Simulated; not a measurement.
SnSe2 on ZrSe2 (ZrSe2 octahedral (1T); SnSe2 octahedral (1T); facing atoms over hollows or bridges; layers strained to one cell), space group P3m1.

The geometry comes from a PBE+D3(BJ) relaxation.

```
CELL_PARAMETERS angstrom
      3.75505     0.00000     0.00000
     -1.87752     3.25197     0.00000
      0.00000     0.00000    27.44000
ATOMIC_POSITIONS crystal
  Se 0.66667 0.33333 0.33027
  Zr 0.00000 0.00000 0.38837
  Se 0.33333 0.66667 0.44631
  Se 0.66667 0.33333 0.55225
  Sn 0.33333 0.66667 0.61132
  Se 0.00000 0.00000 0.67039
```

Level of theory: PBE+D3(BJ) with spin-orbit coupling (plane waves to 420 eV, PAW).  Its k-point mesh 9×9×1, Fermi–Dirac width 0.01 eV. A dipole correction is on.

**Question.** List the levels next to the gap at Γ of this 1×1 cell's zone (no bands are folded), from the top of the valence band (the table ends after a fixed count of bands, which can cut a degenerate set).

**Answer.** 
```tsv
band	E − E_v (eV)
v8	-0.703
v7	-0.703
v6	-0.423
v5	-0.423
v4	-0.281
v3	-0.281
v2	0.000
v1	0.000
c1	0.963
c2	0.963
c3	0.972
c4	0.972
c5	1.237
c6	1.237
c7	1.774
c8	1.774
```
